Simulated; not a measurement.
**5 layers of TaSe2, started at antiparallel, shifted by (1/3,2/3) (TaSe2 trigonal-prismatic (1H); facing Se atop Se, which symmetry holds and which is mostly a maximum against sliding)**

Calculation: PBE+D3(BJ) (plane waves to 420 eV, PAW). Spin–orbit coupling is left out; the runs are not spin-polarised. Its k-point mesh 12×12×1, Fermi–Dirac width 0.05 eV. A dipole correction is on.

* **gap between facing atomic planes**: 3.47, 3.46, 3.46, 3.47 Å
* **step of the vacuum level across the stack (top less bottom)**: 0.00 eV
* **work functions of the lower and upper faces**: 5.40 and 5.40 eV

```
CELL_PARAMETERS angstrom
      3.43743     0.00000     0.00000
     -1.71871     2.97690     0.00000
      0.00000     0.00000    47.20000
ATOMIC_POSITIONS crystal
  Se 0.66667 0.33333 0.17540
  Ta 0.33333 0.66667 0.21114
  Se 0.66667 0.33333 0.24656
  Se 0.66667 0.33333 0.32009
  Ta 0.00000 0.00000 0.35565
  Se 0.66667 0.33333 0.39115
  Se 0.66667 0.33333 0.46447
  Ta 0.33333 0.66667 0.50000
  Se 0.66667 0.33333 0.53553
  Se 0.66667 0.33333 0.60885
  Ta 0.00000 0.00000 0.64435
  Se 0.66667 0.33333 0.67991
  Se 0.66667 0.33333 0.75343
  Ta 0.33333 0.66667 0.78885
  Se 0.66667 0.33333 0.82460
```
